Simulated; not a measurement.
The reference is V₂O₃ in the corundum structure (space group R-3c, No. 167; a = 4.775 Å, c = 14.234 Å (hexagonal axes); ferromagnetic).

Structures relaxed with Kohn–Sham DFT with the PBEsol functional, run with PAW and 420 eV plane waves, without spin-orbit coupling, earlier PAW set.

Base:

Simulated powder pattern, Co Kα, λ = 1.79026 Å (kinematic, ideal powder, no thermal factors, no anomalous dispersion; the 8 strongest lines at most, above 2 %, up to 2θ = 90°):

```
2θ (°)  I/Imax (%)    hkl
------  ----------  -----
29.00           74  (012)
38.76           65  (104)
44.04           66  (110)
49.63           27  (113)
60.09           19  (024)
64.27          100  (116)
77.44           16  (214)
80.99           35  (300)
```

The change: cell and atoms relaxed at a pressure of 2.1 GPa.

After the change:

Simulated powder pattern, Co Kα, λ = 1.79026 Å (kinematic, ideal powder, no thermal factors, no anomalous dispersion; the 8 strongest lines at most, above 2 %, up to 2θ = 90°):

```csv
2θ (°),I/Imax (%),hkl
29.08,74,(012)
38.86,64,(104)
44.19,66,(110)
49.79,27,(113)
60.28,19,(024)
64.45,100,(116)
77.72,16,(214)
81.31,34,(300)
```

The indices refer to the base's conventional cell; one index is shown for lines that coincide.

The magnetic state is the one reached from the starting moments; the real material's order can differ, and small cells can't hold many antiferromagnetic ones. Load acts through the strain it causes; cell and atoms are relaxed under it. Stability against distortions was not tested. No Hubbard U is applied, and correlation can decide whether such a compound is a metal. The base started in P-1 and relaxed to R-3c at this level.
